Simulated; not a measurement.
Zinc blende CdS (the bulk crystal is normally wurtzite) held on (001) AlAs takes an in-plane strain of -3.31 % and relaxes by +4.55 % along the normal; a/√2 of the free crystal is 4.190 Å.

These are PBE (plane waves to 420 eV, PAW) values and carry that method's errors. No spin–orbit coupling. Its k-point mesh 8×8×5, Fermi–Dirac width 0.01 eV.

Problem. Find the Poisson ratio that this response implies and the critical thickness by Matthews and Blakeslee for 60° dislocations in a single layer, h = b (1 − ν/4) [ln(h/b) + 1] / [4π f (1 + ν)].

Solution. ε⊥/ε∥ = −2ν/(1 − ν) gives ν = 0.41 (an average over this finite strain, with about 0.1 % of mesh error in the strains). With b = a/√2 = 4.19 Å and f = 0.0331, iteration ends at h ≈ 14 Å. The formula is an equilibrium bound; grown layers often stay strained beyond it.
